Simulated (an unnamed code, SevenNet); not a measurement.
**How the lattice parameter a of spinel CdAl₂O₄ moves with the method**

No measured value is used here.

### Question
Put these levels in order of the lattice parameter a that they give for spinel CdAl₂O₄, smallest first: LDA (unnamed code), PBE-D3(BJ) (unnamed code), PBEsol (unnamed code), SevenNet-l3i5 (SevenNet).

### Answer
LDA (8.295 Å), PBEsol (8.380 Å), PBE-D3(BJ) (8.410 Å), SevenNet-l3i5 (8.472 Å)

Cutoffs differ between the levels. The unnamed code's density-functional and Hartree–Fock values are scalar-relativistic unless marked +SOC, with PAW data made under PBE.

Machine-learned potentials (SevenNet-l3i5) are trained on DFT data, which may include these solids.
